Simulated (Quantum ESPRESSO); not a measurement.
**Quantum ESPRESSO run on Si₂W (P1, 3 atoms in the cell): self-consistent single point**

Method of the run: PBE, GBRV 1.5 ultrasoft (PBE) pseudopotentials (plane waves; Quantum ESPRESSO 7.5).

The input file:

```fortran
&CONTROL
 calculation = 'scf'
 prefix = 'Si2W'
 outdir = './tmp/'
 pseudo_dir = './'
 tprnfor = .true.
 tstress = .true.
/
&SYSTEM
 ibrav = 0
 nat = 3
 ntyp = 2
 ecutwfc = 40
 ecutrho = 320
 occupations = 'smearing'
 smearing = 'fermi-dirac'
 degauss = 0.0073499
/
&ELECTRONS
 conv_thr = 1.0d-10
 mixing_beta = 0.3
/
ATOMIC_SPECIES
Si    28.0850  si_pbe_v1.uspp.F.UPF
W    183.8400  w_pbe_v1.2.uspp.F.UPF
ATOMIC_POSITIONS {crystal}
Si    0.3336250000    0.3391570000    0.0022180000
Si    0.6659380000    0.6631070000   -0.0038040000
W     0.0004370000   -0.0022650000    0.0015850000
K_POINTS {automatic}
7 7 9  0 0 0
CELL_PARAMETERS {bohr}
  -3.0374796323     3.0374796323     7.3718783039
   3.0374796323    -3.0374796323     7.3718783039
   3.0374796323     3.0374796323    -7.3718783039
```

The program printed (abridged):

```
     G-vector sticks info
     --------------------
     sticks:   dense  smooth     PW     G-vecs:    dense   smooth      PW
     Sum        1621     809    295                26377     9333    2097

     bravais-lattice index     =            0
     lattice parameter (alat)  =       8.5321  a.u.
     unit-cell volume          =     272.0601 (a.u.)^3
     number of atoms/cell      =            3
     number of atomic types    =            2
     number of electrons       =        22.00
     number of Kohn-Sham states=           15
     kinetic-energy cutoff     =      40.0000  Ry
     charge density cutoff     =     320.0000  Ry
     scf convergence threshold =      1.0E-10
     mixing beta               =       0.3000
     number of iterations used =            8  plain     mixing
     Exchange-correlation= SLA  PW   PBE  PBE
                           (   1   4   3   4   0   0   0)

     crystal axes: (cart. coord. in units of alat)
               a(1) = (  -0.356005   0.356005   0.864014 )
               a(2) = (   0.356005  -0.356005   0.864014 )
               a(3) = (   0.356005   0.356005  -0.864014 )

     reciprocal axes: (cart. coord. in units 2 pi/alat)
               b(1) = (  0.000000  1.404474  0.578694 )
               b(2) = (  1.404474  0.000000  0.578694 )
               b(3) = (  1.404474  1.404474  0.000000 )

     ./si_pbe_v1.uspp.F.UPF
     Pseudo is Ultrasoft + core correction, Zval =  4.0
     Using radial grid of  899 points,  6 beta functions with:
     Q(r) pseudized with  8 coefficients,  rinner =    0.900   0.900   0.900
                                                       0.900   0.900

     ./w_pbe_v1.2.uspp.F.UPF
     Pseudo is Ultrasoft + core correction, Zval = 14.0
     Using radial grid of  923 points,  8 beta functions with:
     Q(r) pseudized with  6 coefficients,  rinner =    1.350   1.350   1.350
                                                       1.350   1.350   1.350
                                                       1.350

     atomic species   valence    mass     pseudopotential
     Si                4.00    28.08500     Si( 1.00)
     W                14.00   183.84000     W ( 1.00)

     No symmetry found

   Cartesian axes

     site n.     atom                  positions (alat units)
         1        Si     tau(   1) = (   0.0027590  -0.0011798   0.5793769  )
         2        Si     tau(   2) = (  -0.0023621  -0.0003464   1.1516007  )
         3        W      tau(   3) = (  -0.0003977   0.0015262  -0.0029489  )

     number of k points=   807  Fermi-Dirac smearing, width (Ry)=  0.0073

     Number of k-points >= 100: set verbosity='high' to print them.

     Dense  grid:    26377 G-vectors     FFT dimensions: (  50,  50,  50)

     Smooth grid:     9333 G-vectors     FFT dimensions: (  36,  36,  36)

     Initial potential from superposition of free atoms

     starting charge      21.8983, renormalised to      22.0000

     negative rho (up, down):  6.261E-02 0.000E+00

     Self-consistent Calculation

     iteration #  1     ecut=    40.00 Ry     beta= 0.30
     Davidson diagonalization with overlap
     ethr =  1.00E-02,  avg # of iterations =  3.4

     Threshold (ethr) on eigenvalues was too large:
     Diagonalizing with lowered threshold

     Davidson diagonalization with overlap
     ethr =  1.92E-04,  avg # of iterations =  3.3

     negative rho (up, down):  6.358E-02 0.000E+00

     total energy              =    -178.40609842 Ry
     estimated scf accuracy    <       0.04681595 Ry

     iteration #  2     ecut=    40.00 Ry     beta= 0.30
     Davidson diagonalization with overlap
     ethr =  2.13E-04,  avg # of iterations =  1.0

     negative rho (up, down):  6.519E-02 0.000E+00

     total energy              =    -178.40339192 Ry
     estimated scf accuracy    <       0.01603477 Ry

     iteration #  3     ecut=    40.00 Ry     beta= 0.30
     Davidson diagonalization with overlap
     ethr =  7.29E-05,  avg # of iterations =  1.2

     negative rho (up, down):  6.632E-02 0.000E+00

     total energy              =    -178.40378334 Ry
     estimated scf accuracy    <       0.00227258 Ry

   [... 6 blocks of this kind left out ...]

     iteration # 10     ecut=    40.00 Ry     beta= 0.30
     Davidson diagonalization with overlap
     ethr =  1.02E-10,  avg # of iterations =  2.0

     negative rho (up, down):  6.650E-02 0.000E+00

     total energy              =    -178.40399098 Ry
     estimated scf accuracy    <          6.9E-10 Ry

     iteration # 11     ecut=    40.00 Ry     beta= 0.30
     Davidson diagonalization with overlap
     ethr =  3.12E-12,  avg # of iterations =  2.9

     negative rho (up, down):  6.650E-02 0.000E+00

     End of self-consistent calculation

     Number of k-points >= 100: set verbosity='high' to print the bands.

     the Fermi energy is    16.7815 ev

!    total energy              =    -178.40399098 Ry
     estimated scf accuracy    <          6.8E-11 Ry
     smearing contrib. (-TS)   =      -0.00083280 Ry
     internal energy E=F+TS    =    -178.40315817 Ry

     The total energy is F=E-TS. E is the sum of the following terms:
     one-electron contribution =     -29.75370697 Ry
     hartree contribution      =      27.02929942 Ry
     xc contribution           =     -50.24974912 Ry
     ewald contribution        =    -125.42900149 Ry

     convergence has been achieved in  11 iterations

     negative rho (up, down):  6.650E-02 0.000E+00

     Forces acting on atoms (cartesian axes, Ry/au):

     atom    1 type  1   force =    -0.00607718    0.00320546   -0.00685311
     atom    2 type  1   force =     0.00463092    0.00119052   -0.00504047
     atom    3 type  2   force =     0.00144626   -0.00439597    0.01189358

     Total force =     0.017473     Total SCF correction =     0.000015

     negative rho (up, down):  6.650E-02 0.000E+00
          total   stress  (Ry/bohr**3)                   (kbar)     P=       27.49
   0.00013806  -0.00000111   0.00001102           20.31       -0.16        1.62
  -0.00000111   0.00013888  -0.00000363           -0.16       20.43       -0.53
   0.00001102  -0.00000363   0.00028366            1.62       -0.53       41.73

   JOB DONE.
```

The run converged in 11 iterations.

The starting cell comes from a database of computed structures (which also holds hypothetical and non-ambient phases and stackings), without a prior relaxation at this level. Its atoms were displaced at random from the sites of space group no. 139. Spin polarisation is off.

Cost on one core of a shared machine: roughly 10 min.
